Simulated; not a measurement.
Consider this model of liquid or glassy (it is in mid-quench) IGZO (In₁₂Ga₆Zn₆O₃₃). The frame is taken from the quench, at a set temperature of 1035 K (mean kinetic temperature of the ramp that ends there 1231 K), run with the CHGNet potential and a short-range wall. O atoms were pushed apart under 1.9 Å during the dynamics, to hinder bonds among them. The volume is set by the preparation, not predicted. It is a model cell: composition and starting density were chosen by hand, and all elements were melted together. The stretch lasted under a few ps.

```
Ga2In4Zn2O11
1.0
    9.40216     0.00000     0.00000
    0.00000     9.40216     0.00000
    0.00000     0.00000     9.40216
In Ga Zn O
12 6 6 33
Cartesian
  5.42012   9.29232   6.71721
  8.14390   1.61228   5.83496
  4.40611   5.77985   8.40520
  8.99659   2.98013   0.74842
  8.02654   6.08026   1.80825
  2.12282   0.88191   5.60622
  2.91313   6.75355   5.80369
  4.73415   7.20764   2.11080
  7.67217   5.15528   7.76832
  2.89698   8.70207   0.26410
  6.56670   0.67587   0.21551
  5.45767   1.06016   3.42008
  4.91108   3.16334   6.07813
  9.17269   6.26648   4.88241
  0.01808   8.32312   7.39659
  5.28337   3.46515   0.91692
  2.68188   2.70619   1.02655
  0.43594   3.40331   3.70832
  3.58759   4.36730   2.90326
  6.41998   4.54045   3.98413
  1.48950   6.02327   8.85424
  1.31519   3.32358   6.82100
  8.31973   0.11147   2.93004
  1.76884   7.44399   3.13384
  6.86176   3.09569   9.30398
  0.38136   0.74259   6.91247
  1.46428   7.92553   8.47504
  1.00533   4.90337   4.78846
  4.63555   9.33562   8.63470
  9.30578   5.28738   9.37127
  6.10562   8.74826   1.98796
  7.39944   9.04165   8.08853
  3.22019   6.62846   0.46587
  3.70251   3.91096   0.06525
  5.61680   4.61604   7.10051
  7.51228   6.15149   3.90923
  9.23575   7.64629   2.25207
  4.34370   1.95970   1.65933
  3.08891   2.64447   6.43716
  7.66726   1.58769   1.74405
  2.35950   5.19511   7.37468
  8.52031   6.89504   6.45850
  3.49135   6.26700   3.76722
  6.22559   1.95948   6.51965
  5.43220   4.93489   2.33936
  8.42137   4.01909   2.54963
  7.13143   0.38575   4.57877
  0.41523   1.46619   4.25769
  3.09154   8.76318   2.21493
  4.96748   7.20202   6.69106
  6.52742   5.83775   0.10632
  8.83931   3.57467   6.51930
  4.05652   0.31309   5.32230
  1.85983   3.47377   2.43304
  1.23979   7.82363   5.05708
  1.44066   1.69150   0.42133
  5.04305   3.16678   4.09299
```

Method: PBE, scalar-relativistic without spin-orbit coupling (plane waves to 420 eV, PAW). Sampling: the zone centre alone; Fermi-Dirac width 0.1 eV; no spin polarisation.

Task: What static pressure (without the ions' kinetic part) does the frame have on this sampling and cutoff?

Result: -2.59 GPa

Task: List the forces that the calculation returns.

Result: 
```tsv
atom	Fx	Fy	Fz
In1	1.83	-0.85	1.21
In2	1.04	0.70	1.13
In3	1.08	-0.43	-1.09
In4	-0.40	-0.12	-0.15
In5	-0.51	-0.68	-1.46
In6	-0.72	-0.27	-0.46
In7	1.09	-0.93	0.36
In8	-0.52	-0.90	0.68
In9	-0.23	-0.35	0.26
In10	-0.03	2.33	-1.60
In11	-0.98	-0.41	-0.14
In12	-0.78	-0.44	-0.13
Ga13	-0.61	-0.05	0.65
Ga14	-0.31	0.40	-0.32
Ga15	-1.78	1.05	0.04
Ga16	2.27	0.83	-0.25
Ga17	1.39	-0.47	-0.42
Ga18	0.53	0.37	-0.15
Zn19	-0.35	0.78	1.40
Zn20	0.67	0.55	-0.41
Zn21	0.46	-0.07	0.30
Zn22	0.63	1.98	0.06
Zn23	0.28	-0.86	-0.18
Zn24	-0.03	0.88	-0.80
O25	-0.33	-0.35	0.06
O26	0.54	-0.74	-0.18
O27	-1.42	0.23	-1.48
O28	-0.28	-0.61	-0.89
O29	-0.15	0.66	1.14
O30	-1.67	-1.61	0.59
O31	0.00	0.37	0.52
O32	1.14	-0.42	-1.40
O33	1.05	-0.29	0.82
O34	0.47	0.37	-0.10
O35	-0.06	-0.35	-0.85
O36	0.09	-0.55	0.69
O37	1.23	1.33	1.02
O38	1.27	-0.10	0.59
O39	-0.58	-0.16	-0.27
O40	0.55	-1.41	0.84
O41	0.81	0.92	-1.13
O42	-0.09	-0.08	2.12
O43	-0.45	0.14	-0.56
O44	-0.84	-0.70	0.58
O45	-0.80	0.21	-1.48
O46	0.74	-0.31	0.58
O47	-0.50	-0.81	-1.52
O48	0.10	1.84	-0.34
O49	-0.16	-0.70	2.13
O50	-1.90	-0.45	-0.05
O51	0.04	0.63	-0.06
O52	-0.28	-0.11	0.63
O53	-0.65	-0.13	-2.38
O54	0.46	1.34	1.58
O55	0.23	-0.13	0.02
O56	-2.73	-0.92	-1.41
O57	0.15	-0.15	1.65
```
(forces in eV/Å)
